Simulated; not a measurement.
## A self-consistent single point of CaCo2Ge2 (I4/mmm, 5 atoms in the cell) with the unnamed code

Method: LDA (PW92), PAW files made with PBE (plane waves; the unnamed code).

Input as run:

Unnamed-code input:
```yaml
crystal:
  lattice:
    - [-2.00457800, 2.00457800, 5.22805700]
    - [2.00457800, -2.00457800, 5.22805700]
    - [2.00457800, 2.00457800, -5.22805700]
  atoms:
    - { symbol: Ca, position: [0.00000000, 0.00000000, 0.00000000] }
    - { symbol: Co, position: [0.25000000, 0.75000000, 0.50000000] }
    - { symbol: Co, position: [0.75000000, 0.25000000, 0.50000000] }
    - { symbol: Ge, position: [0.36710000, 0.36710000, 0.00000000] }
    - { symbol: Ge, position: [0.63290000, 0.63290000, 0.00000000] }
basis:
  ecutwfc: 30.9 Ry
kpoints:
  mp_grid: { grid: [7, 7, 7] }
hamiltonian:
  xc: lda
  pseudopotentials: { paw: { folder: ./paw }, kind: paw }
scf:
  occupations: { method: fermi_dirac, width: 0.0037 Ry }
output:
  forces: true
  eigenvalues: true
  stress: true
```

Output, abridged:

```
WARN dft: RAYON_NUM_THREADS=1 ignored (pool sized by the plan → 1); use --threads N
basis.fft_grid_basis auto: the FFT boxes are laid along the combinations [[1, 0, 1], [0, 1, 1], [0, 0, 1]] of the cell's own vectors, 4.009, 4.009 and 5.947 Å …
Pseudopotentials: kind: paw
Pseudopotential: Ca, paw, valence charge 10
Pseudopotential: Co, paw, valence charge 17
Pseudopotential: Ge, paw, valence charge 14
Crystal: 5 atoms, lattice volume = 84.032 Å³
Basis set: ecut = 420.4159175005146 eV, 1637 PW (Γ), FFT grids on a1+a3, a2+a3, a3
Bands: 44, of which v1, the nominal top of the filled ones, is band 36 counted from 1 (35 counted from 0)
Symmetry: 16 space group operations
Space group: I4/mmm (ITA 139), of the structure as read, at distance tolerance 4.4e-5 Å
k-points: 40 of 343
PAW frozen core: Ca, regenerated for the run's functional, and the local potential with it
PAW frozen core: Co, regenerated for the run's functional, and the local potential with it
PAW frozen core: Ge, regenerated for the run's functional, and the local potential with it
Initial density: superposition of atomic densities (chi_scale 0.1, normalization cell, long waves kept (reshape's long-wave potential 0.01 eV rms))
Initial wavefunctions: pseudopotential atomic-orbital guess
Eigensolver: davidson
Functional: x = slater, c = lda
SCF iter   1: F=—  HF=-20333.349759 eV  |F-HF|=—  |Δ(HF+E_count)|=         —  Δρ=9.31e-2  dr2=8.08e0  ethr=3.10e-3  ⟨swp⟩=7.3  Hψ=7159  notcnv=0  defer=1
all-band conjugate gradients solve this SCF's bands
preconditioner: auto → Kerker (q_TF=auto, 2.659 Å⁻¹)
SCF iter   2: F=—  HF=-20332.671452 eV  |F-HF|=—  |Δ(HF+E_count)|=   6.78e-1  Δρ=4.89e-2  dr2=2.69e0  ethr=3.10e-3  ⟨swp⟩=3.5  Hψ=3454  notcnv=0  defer=55
SCF iter   3: F=—  HF=-20332.279007 eV  |F-HF|=—  |Δ(HF+E_count)|=   3.92e-1  Δρ=1.50e-2  dr2=3.02e-1  ethr=3.10e-3  ⟨swp⟩=4.0  Hψ=3273  notcnv=0  defer=54
SCF iter   4: F=—  HF=-20332.210672 eV  |F-HF|=—  |Δ(HF+E_count)|=   6.83e-2  Δρ=3.47e-3  dr2=1.89e-2  ethr=4.19e-4  ⟨swp⟩=2.5  Hψ=3401  notcnv=0  defer=53
SCF iter   5: F=—  HF=-20332.212229 eV  |F-HF|=—  |Δ(HF+E_count)|=   1.56e-3  Δρ=2.92e-3  dr2=5.48e-3  ethr=2.63e-5  ⟨swp⟩=2.0  Hψ=3054  notcnv=0  defer=53
SCF iter   6: F=—  HF=-20332.210837 eV  |F-HF|=—  |Δ(HF+E_count)|=   1.39e-3  Δρ=1.14e-3  dr2=1.38e-3  ethr=7.60e-6  ⟨swp⟩=2.0  Hψ=2786  notcnv=0  defer=53
SCF iter   7: F=—  HF=-20332.210759 eV  |F-HF|=—  |Δ(HF+E_count)|=   7.86e-5  Δρ=2.98e-4  dr2=1.79e-4  ethr=1.91e-6  ⟨swp⟩=1.1  Hψ=1766  notcnv=0  defer=53
SCF iter   8: F=—  HF=-20332.210723 eV  |F-HF|=—  |Δ(HF+E_count)|=   3.52e-5  Δρ=1.07e-4  dr2=1.16e-5  ethr=2.48e-7  ⟨swp⟩=2.0  Hψ=2201  notcnv=0  defer=53
SCF iter   9: F=—  HF=-20332.210727 eV  |F-HF|=—  |Δ(HF+E_count)|=   3.41e-6  Δρ=4.85e-5  dr2=1.51e-6  ethr=1.61e-8  ⟨swp⟩=2.9  Hψ=3480  notcnv=0  defer=53
SCF iter  10: F=—  HF=-20332.210726 eV  |F-HF|=—  |Δ(HF+E_count)|=   5.64e-7  Δρ=1.66e-5  dr2=1.87e-7  ethr=2.09e-9  ⟨swp⟩=2.0  Hψ=2260  notcnv=0  defer=53
SCF iter  11: F=-20332.210726 eV  HF=-20332.210726 eV  |F-HF|=2.85e-8  |Δ(HF+E_count)|=   2.58e-8  Δρ=6.80e-6  dr2=4.67e-8  ethr=1.39e-10  ⟨swp⟩=9.9  Hψ=7946  notcnv=0
SCF 1 converged in 11 iterations: F = -20332.210726 eV  dr2 = 4.67e-8
SCF converged after 11 iterations
Free energy (F): -20332.210726 eV
Harris-Foulkes:  -20332.210726 eV  (|F-HF|=2.85e-8)
Internal energy: -20332.191827 eV  (E = F + TS)
E sigma→0 (E₀):  -20332.201277 eV
Entropy (-TS):   -0.018899 eV (-3.780 meV/atom)
Fermi energy:    11.850276 eV
--- Per-component energies (eV) ---
  E_band       = -991.388647
  E_kinetic    = 1031.383414
  E_local      = -12376.936839  (includes V_loc(G=0)·N_el)
  E_nonlocal   = 1419.532321
  E_hartree    = 5626.409373
  E_xc         = -453.686157
  E_vxc        = -527.800790  (∫ρ·V_xc dr)
  E_paw        = -7716.872410  (= ΣΔE_a)
  E_vpaw       = -1790.378613  (= ΣTr[D̂ρ^β])
  E_aug_tail   = -0.000045  (compensation charges beyond the density's cutoff)
  E_ewald      = -7866.957806
  E_core_change = 4.936322  (= ΣΔE_core)
  E_smearing   = -0.018899  (= −TS)
  E_closure    = 0.000000  (closes the sum)
  Σ components = -20332.210726   (vs F -20332.210726, Δ=0.00e0)
--- Forces (eV/Å), atoms counted from 1 ---
  atom   1  Ca    -0.00000000     0.00000000     0.00000000
  atom   2  Co     0.00000000     0.00000000     0.00000000
  atom   3  Co     0.00000000     0.00000000     0.00000000
  atom   4  Ge     0.00000000     0.00000000    -0.47888933
  atom   5  Ge     0.00000000     0.00000000     0.47888933
  max |Σ_I F_I| component: 1.11e-16 eV/Å
--- Stress (GPa, compression-positive) ---
      -11.312359       0.000000       0.000000
        0.000000     -11.312359       0.000000
       -0.000000       0.000000      -9.974792
  P = ⅓ Tr σ = -10.8665 GPa (-108.665 kbar)
  The stress holds the Pulay correction. Without it, at fixed plane waves, as pw.x and ABINIT print it: P = -10.9209 GPa
--- Band table (eV; the first three rows and the last of 40) ---
  k-point 0: bands = ["-81.9550", "-81.9481", "-45.7526", "-45.7526", "-45.7118", "-45.7118", "-45.5626", "-45.5543", "-28.4704", "-12.3957", "-12.3714", "-12.3714", "-12.3445", "-12.3445", "-12.3266", "-12.3259", "-12.3135", "-12.3065", "-12.2953", [...]
  k-point 1: bands = ["-81.9543", "-81.9488", "-45.7535", "-45.7443", "-45.7204", "-45.7111", "-45.5618", "-45.5550", "-28.4688", "-12.3955", "-12.3729", "-12.3721", "-12.3457", "-12.3439", "-12.3248", "-12.3246", "-12.3122", "-12.3071", "-12.2964", [...]
  k-point 2: bands = ["-81.9529", "-81.9502", "-45.7555", "-45.7397", "-45.7254", "-45.7095", "-45.5599", "-45.5567", "-28.4653", "-12.3952", "-12.3779", "-12.3738", "-12.3483", "-12.3420", "-12.3223", "-12.3204", "-12.3100", "-12.3071", "-12.2994", [...]
  k-point 39: bands = ["-81.9547", "-81.9485", "-45.7507", "-45.7506", "-45.7139", "-45.7138", "-45.5622", "-45.5547", "-28.4695", "-12.3985", "-12.3778", "-12.3771", "-12.3392", "-12.3385", "-12.3298", "-12.3213", "-12.3090", "-12.3024", [...]
```

The run converged in 11 iterations.

The starting cell comes from a database of computed structures (which also holds hypothetical and non-ambient phases and stackings), without a prior relaxation at this level. Its lattice was rescaled by a random factor within 2.5 % of one. Spin polarisation is off. With a pressure of about -11 GPa the cell is away from its equilibrium volume at this level. The unnamed code's pressure includes its estimate of the finite-basis (Pulay) stress.
